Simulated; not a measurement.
Consider a 24-atom cell of (Hf,La)(O,F)O started in the polar orthorhombic (Pca2_1) structure, site fractions Hf 0.125, La 0.875, O 0.125, F 0.875, short-range order -0.14 among the nearest mixed sites of the first mixed sublattice (0 is random, a negative value favours unlike neighbours), space group P1 at the end, its cell sheared by up to 3° against the end member's. Its start:

```
CELL_PARAMETERS angstrom
      0.05302     5.80537     5.74906
      0.08875    -5.78491     5.73031
      5.77690    -5.81591     0.06543
ATOMIC_POSITIONS crystal
  La 0.25322 0.95579 0.00351
  Hf 0.77269 0.43588 0.00249
  La 0.22153 0.48043 0.01055
  La 0.71610 0.98824 0.00599
  La 0.73555 0.96974 0.48789
  La 0.24351 0.46250 0.50002
  La 0.71616 0.49580 0.50266
  La 0.22429 0.99326 0.49756
  O  0.37912 0.11045 0.28740
  F  0.88274 0.61206 0.29769
  F  0.26839 0.62460 0.68946
  F  0.78894 0.11858 0.70425
  F  0.62024 0.40417 0.17325
  F  0.09569 0.87109 0.21611
  F  0.09557 0.32673 0.76531
  F  0.61767 0.75070 0.83439
  O  0.85228 0.58887 0.76739
  O  0.36759 0.10401 0.74190
  O  0.85682 0.11781 0.23447
  O  0.36868 0.57926 0.26668
  O  0.09814 0.86395 0.75599
  O  0.60660 0.37205 0.77381
  O  0.60584 0.85343 0.25119
  O  0.06464 0.37259 0.23006
```

Levels used, each named beside its values: PBE (plane waves to 420 eV, PAW); PBE with spin-orbit coupling (plane waves to 420 eV, PAW); HSE06 (plane waves to 420 eV, PAW). Geometries and values that name no level are of the first. Values not marked SOC have no spin–orbit coupling; PBE gaps are too small against experiment. Its k-point mesh 4×4×4, Fermi–Dirac width 0.01 eV. HSE06 ran on meshes of its own (3×3×3); its edges and gaps are taken over the mesh and over extra points off it, mostly where PBE has its edges.

Q: Predict the alloy's volume, bond lengths and gap.

A: The volume per atom is 16.00 Å³ and the La–O bonds (within 1.22 times the sum of covalent radii) comes out as 2.454 Å on average, from 2.319 to 3.168 (32). The F–La bonds (within 1.22 times the sum of covalent radii) is 2.654 Å on average, from 2.455 to 2.920 (24), the Hf–O bonds (within 1.22 times the sum of covalent radii) comes out as 2.083 Å on average, from 2.027 to 2.119 (4) and the F–Hf bonds (within 1.22 times the sum of covalent radii) comes out as 2.186 Å on average, from 2.185 to 2.186 (2). The check of the structure type comes out as not passed: over a tenth of the atoms count other neighbours than the ideal type within 1.2 times their shortest bond (scaled by covalent radii), so no mixing enthalpy is given, the PBE gap over the mesh and listed points off it comes out as 4.30 eV and the HSE06 gap (3×3×3 mesh) is 5.90 eV. The PBE+SOC gap over the mesh and listed points off it comes out as 4.29 eV.
